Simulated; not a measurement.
All values below come from PBE (plane waves to 420 eV, PAW).

Planar average of the electrostatic potential across the slab, in eV from the Fermi level, for the (100) surface of rock-salt TiN, Al on all Ti sites of the second plane (bottom of the slab: a bare face, its two planes held):

(z (Å), V (eV)): (3.83, 2.45); (4.12, 2.45); (4.42, 2.45); (4.71, 2.44); (5.01, 2.42); (5.30, 2.40); (5.59, 2.36); (5.89, 2.28); (6.18, 2.13); (6.48, 1.84); (6.77, 1.24); (7.07, -0.02); (7.36, -3.16); (7.66, -9.69); (7.95, -16.68); (8.24, -18.58); (8.54, -13.96); (8.83, -6.67); (9.13, -2.59); (9.42, -3.23); (9.72, -8.54); (10.01, -15.86); (10.31, -19.07); (10.60, -15.56); (10.89, -8.22); (11.19, -3.14); (11.48, -2.69); (11.78, -7.03); (12.07, -14.54); (12.37, -18.99); (12.66, -16.74); (12.96, -9.85); (13.25, -4.29); (13.54, -3.28); (13.84, -6.68); (14.13, -12.62); (14.43, -17.97); (14.72, -17.85); (15.02, -11.51); (15.31, -4.15); (15.61, -2.14); (15.90, -4.37); (16.19, -9.25); (16.49, -13.51); (16.78, -13.76); (17.08, -9.66); (17.37, -4.56); (17.67, -3.05); (17.96, -6.23); (18.26, -12.80); (18.55, -18.17); (18.84, -17.71); (19.14, -11.32); (19.43, -3.96); (19.73, -0.39); (20.02, 0.97); (20.32, 1.58); (20.61, 1.86); (20.91, 1.99); (21.20, 2.05); (21.49, 2.08); (21.79, 2.10); (22.08, 2.10); (22.38, 2.11); (22.67, 2.11); (22.97, 2.11)

Model: 12-atom slab, 10.1 Å thick at the start with caps and adatoms (thin: gaps and levels are the slab's own), 12x12x1 mesh, Fermi-Dirac 0.1 eV, dipole correction, 4 atoms held, the rest relaxed; start symmetry kept, larger cells not searched; no spin, no spin-orbit, no U. In PBE it lies 0.26 eV a 1x1 cell over the lowest computed structure of the same composition (Al on all Ti sites of the top plane).

Question: The surface cell has an area of 9.02 Å². What dipole along the normal does the step between the two vacuum levels imply?

Answer: the top vacuum level lies 0.35 eV below the bottom one; p = −ε₀ A ΔV (ε₀ = 0.005526 e/(V·Å)) gives 0.02 e·Å a cell.
